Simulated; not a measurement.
Step by step: formation energy of the neutral O_Si + V_Si in Si (diamond, Fd-3m)

We look at the formation energy of the neutral O_Si + V_Si in Si (diamond, Fd-3m). Reaction: 214 Si (diamond) + 1/2 O2 (gas) → cell A.

A: a supercell of 216 sites of Si (diamond, Fd-3m) with one empty Si site; O on a Si site (2 Si at 1.70 Å); the closest two of these centres are 2.9 Å apart; spin state with PBE: run without spin.

The program with PAW potentials; structures come from PBE relaxations, nuclei static, no net charge. The program runs with its PAW set soft_1. Other levels take these structures. The lattices are those relaxed with PBE, so at other levels the solids can be strained. Larger cells are relaxed from a start prepared with the learned potential CHGNet till forces fall under 0.03 eV/Å, which some starts already meet. A dispersion term (D3(BJ), or D4 for r2SCAN) was computed beside these levels and is taken off wherever the name lacks it. Space groups of crystals are read within 0.01 Å. Cell A and the Si supercell were run at a single k-point, and without spin polarisation; mesh and cell size may move defect energies by 0.1 eV or more. Cell A has symmetry Cm within 0.02 Å and got no random move, so less symmetric positions, which may lie lower, weren't tried.

Total energies of the cells in eV, at zero smearing width. They compare only within one column; the weights balance every element.

| cell | atoms | weight | r2SCAN |
|---|---|---|---|
| A: Si:O_Si + V_Si | 215 | +1 | -137321.61540 |
| Si (diamond) | 216 | −107/108 | -138035.19924 |
| O2 (gas) | 2 | −1/2 | -1131.97288 |

r2SCAN: (-137321.61540) − 107/108 × (-138035.19924) − 1/2 × (-1131.97288) = 1.467 eV.
